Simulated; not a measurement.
Here is the system:

```yaml
crystal:
  lattice:
    - [4.44595, 0.00000, 0.00000]
    - [0.00000, 4.44595, 0.00000]
    - [0.00000, 0.00000, 4.44595]
  atoms:
    - { symbol: Fe, position: [0.13625, 0.13625, 0.13625] }
    - { symbol: Fe, position: [0.63625, 0.36375, 0.86375] }
    - { symbol: Fe, position: [0.86375, 0.63625, 0.36375] }
    - { symbol: Fe, position: [0.36375, 0.86375, 0.63625] }
    - { symbol: Si, position: [0.84093, 0.84093, 0.84093] }
    - { symbol: Si, position: [0.34093, 0.65907, 0.15907] }
    - { symbol: Si, position: [0.15907, 0.34093, 0.65907] }
    - { symbol: Si, position: [0.65907, 0.15907, 0.34093] }
```

No spin polarisation.

Level of theory: PBE, no spin-orbit coupling. k-mesh 11×11×11 (Γ-centred); smearing 0.05 eV (Fermi–Dirac).

**Question.** What is the computed gap character?

**Answer.** Indirect, k = (0.091, 0.091, 0.273) in the run's primitive reciprocal basis → k = (0, 0.364, 0.182) in the run's primitive reciprocal basis.

**Question.** Predict the band gap.

**Answer.** 0.16 eV.

**Question.** Predict the smallest direct gap.

**Answer.** 0.18 eV.

Relaxations can't break the symmetry they start with, and stability was not tested. No spin polarisation where no moments were seeded. The gaps and band edges are read on the k-mesh alone, and each k-point named is one of several equivalent by symmetry. FeSi is a narrow-gap semiconductor in experiment too, so a small gap is expected here.
